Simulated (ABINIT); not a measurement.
**Input and output of a self-consistent single point for BaCd2P2 (P-3m1, 5 atoms in the cell) (ABINIT)**

Method: LDA (PW92), PAW (JTH v2.0 LDA PAW) (plane waves; ABINIT).

Input:

```
# Ba(CdP)2, JTH v2.0 LDA PAW
pp_dirpath "./"
pseudos "Ba.LDA_PW-JTH.xml, Cd.LDA_PW-JTH.xml, P.LDA_PW-JTH.xml"
acell 8.3054347499 8.3054347499 14.2532763025
rprim
         1.0000000000   -0.0000000461    0.0000000000
        -0.4999999601    0.8660254268    0.0000000000
         0.0000000000    0.0000000000    1.0000000000
natom 5
ntypat 3
znucl 56 48 15
typat 1 2 2 3 3
xred
         0.0000000000    0.0000000000    0.0000000000
         0.6666666667    0.3333333333    0.3696900000
         0.3333333333    0.6666666667    0.6303100000
         0.6666666667    0.3333333333    0.7315700000
         0.3333333333    0.6666666667    0.2684300000
ecut 21 Ha
pawecutdg 42 Ha
pawxcdev 0
occopt 3
tsmear 0.00036749
nband 29
kptopt 1
ngkpt 5 5 3
nshiftk 1
shiftk 0 0 0
nstep 100
toldfe 1.0e-09
prtwf 0
prtden 0
```

The program printed (abridged):

```
 Symmetries : space group P-3 m 1 (#164); Bravais hP (primitive hexag.)

 -outvars: echo values of preprocessed input variables --------
            acell      8.3054347499E+00  8.3054347499E+00  1.4253276302E+01 Bohr
             ecut      2.10000000E+01 Hartree
              ixc       -1012
         kptrlatt        5    0    0      0    5    0      0    0    3
          kptrlen      4.15271737E+01
            natom           5
            nband          29
            ngfft          36      36      60
          ngfftdg          50      50      90
             nkpt          12
            nstep         100
             nsym          12
           ntypat           3
           occopt           3
        pawecutdg      4.20000000E+01 Hartree
         pawxcdev           0
            rprim      1.0000000000E+00 -4.6100000000E-08  0.0000000000E+00
                      -4.9999996010E-01  8.6602542680E-01  0.0000000000E+00
                       0.0000000000E+00  0.0000000000E+00  1.0000000000E+00
          spgroup         164
           toldfe      1.00000000E-09 Hartree
           tsmear      3.67490000E-04 Hartree
            typat      1  2  2  3  3
           useylm           1
             xred      0.0000000000E+00  0.0000000000E+00  0.0000000000E+00
                       6.6666666667E-01  3.3333333333E-01  3.6969000000E-01
                       3.3333333333E-01  6.6666666667E-01  6.3031000000E-01
                       6.6666666667E-01  3.3333333333E-01  7.3157000000E-01
                       3.3333333333E-01  6.6666666667E-01  2.6843000000E-01
            znucl       56.00000   48.00000   15.00000

== DATASET  1 ==================================================================

 Real(R)+Recip(G) space primitive vectors, cartesian coordinates (Bohr,Bohr^-1):
 R(1)=  8.3054347 -0.0000004  0.0000000  G(1)=  0.1204031  0.0695148  0.0000000
 R(2)= -4.1527170  7.1927177  0.0000000  G(2)=  0.0000000  0.1390295  0.0000000
 R(3)=  0.0000000  0.0000000 14.2532763  G(3)=  0.0000000  0.0000000  0.0701593
 Unit cell volume ucvol=  8.5147142E+02 bohr^3
 Angles (23,13,12)=  9.00000000E+01  9.00000000E+01  1.20000000E+02 degrees

 Coarse grid specifications (used for wave-functions):

 getcut: wavevector=  0.0000  0.0000  0.0000  ngfft=  36  36  60
         ecut(hartree)=     21.000   => boxcut(ratio)=   2.04062

 Fine grid specifications (used for densities):

 getcut: wavevector=  0.0000  0.0000  0.0000  ngfft=  50  50  90
         ecut(hartree)=     42.000   => boxcut(ratio)=   2.06411

   4.92019125E+03                                ecore*ucvol(ha*bohr**3)

_setup2: Arith. and geom. avg. npw (full set) are    3915.587    3915.570

--- !BeginCycle
solver: {iscf: 17, nstep: 100, nline: 4, wfoptalg: 10, }
tolerances: {toldfe: 1.00E-09, }
...

     iter   Etot(hartree)      deltaE(h)  residm     nres2
 ETOT  1  -134.66783179155    -1.347E+02 1.454E-01 9.868E+00
 ETOT  2  -134.87714156394    -2.093E-01 2.011E-02 2.004E+00
 ETOT  3  -134.86756621216     9.575E-03 6.138E-03 2.423E-01
 ETOT  4  -134.86716574531     4.005E-04 1.387E-03 3.769E-02
 ETOT  5  -134.86736898765    -2.032E-04 4.841E-04 7.388E-03
 ETOT  6  -134.86747712976    -1.081E-04 4.074E-04 1.670E-03
   [... 12 lines left out ...]
 ETOT 19  -134.86758570274    -4.467E-09 2.175E-05 1.889E-08
 ETOT 20  -134.86758570487    -2.131E-09 1.756E-05 1.677E-08
 ETOT 21  -134.86758570595    -1.083E-09 2.041E-05 1.816E-09
 ETOT 22  -134.86758570645    -4.942E-10 1.184E-05 2.211E-09
 ETOT 23  -134.86758570669    -2.437E-10 2.557E-05 5.911E-10

 At SCF step   23, etot is converged :
  for the second time, diff in etot=  2.437E-10 < toldfe=  1.000E-09

 Cartesian components of stress tensor (hartree/bohr^3)
  sigma(1 1)=  9.29089269E-05  sigma(3 2)=  0.00000000E+00
  sigma(2 2)=  9.29089274E-05  sigma(3 1)=  0.00000000E+00
  sigma(3 3)=  9.32480322E-05  sigma(2 1)=  1.88826795E-13

 ----iterations are completed or convergence reached----

 reduced coordinates (array xred) for    5 atoms
       0.000000000000      0.000000000000      0.000000000000
       0.666666666667      0.333333333333      0.369690000000
       0.333333333333      0.666666666667      0.630310000000
       0.666666666667      0.333333333333      0.731570000000
       0.333333333333      0.666666666667      0.268430000000
 cartesian forces (eV/Angstrom) at end:
    1     -0.00000000000000    -0.00000000000000    -0.00000000000000
    2      0.00000000000000     0.00000000000000    -0.01283437567474
    3      0.00000000000000     0.00000000000000     0.01283437567474
    4     -0.00000000000000    -0.00000000000000    -0.01418466206176
    5     -0.00000000000000    -0.00000000000000     0.01418466206176
 frms,max,avg= 6.9849919E-03 1.4184662E-02   0.000E+00  0.000E+00  0.000E+00 e/A
 length scales=  8.305434749900  8.305434749900 14.253276302500 bohr
              =  4.395046777078  4.395046777078  7.542508967019 angstroms
 Fermi (or HOMO) energy (hartree) =   0.19637   Average Vxc (hartree)=  -0.36259
 Eigenvalues (hartree) for nkpt=  12  k points:
 kpt#   1, nband= 29, wtk=  0.01333, kpt=  0.0000  0.0000  0.0000 (reduced coord)
  -0.82572   -0.29588   -0.27493   -0.27493   -0.20679   -0.18161   -0.13427   -0.13427
  -0.13368   -0.13368   -0.12115   -0.12115   -0.11705   -0.11010   -0.11010   -0.09692
   0.02618    0.14357    0.14357    0.18326    0.18646    0.18646    0.20773    0.21216
   0.25423    0.28621    0.28621    0.31204    0.31204
      occupation numbers for kpt#   1
   2.00000    2.00000    2.00000    2.00000    2.00000    2.00000    2.00000    2.00000
   2.00000    2.00000    2.00000    2.00000    2.00000    2.00000    2.00000    2.00000
   2.00000    2.00000    2.00000    2.00000    2.00000    2.00000    0.00000    0.00000
   0.00000    0.00000    0.00000    0.00000    0.00000
 prteigrs : prtvol=0 or 1, do not print more k-points.

--- !EnergyTerms
comment             : Components of total free energy in Hartree
kinetic             :  3.96039604914347E+01
hartree             :  3.09143853444997E+01
xc                  : -2.04540056883894E+01
Ewald energy        : -1.03173555641589E+02
psp_core            :  5.77845728313063E+00
local_psp           : -9.38956107024587E+01
spherical_terms     :  6.35877241457322E+00
internal            : -1.34867596498799E+02
'-kT*entropy'       : -3.74649941546162E-16
total_energy        : -1.34867596498799E+02
total_energy_eV     : -3.66993393860441E+03
...

-Cartesian components of stress tensor (GPa)         [Pressure= -2.7368E+00 GPa]
- sigma(1 1)=  2.73347454E+00  sigma(3 2)=  0.00000000E+00
- sigma(2 2)=  2.73347456E+00  sigma(3 1)=  0.00000000E+00
- sigma(3 3)=  2.74345136E+00  sigma(2 1)=  5.55547516E-09

 Calculation completed.
```

The run converged in 23 iterations.

The starting cell comes from a database of computed structures (which also holds hypothetical and non-ambient phases and stackings), without a prior relaxation at this level. Its lattice was rescaled by a random factor within 2.5 % of one.

Cost on one core of a shared machine: roughly 4 min.
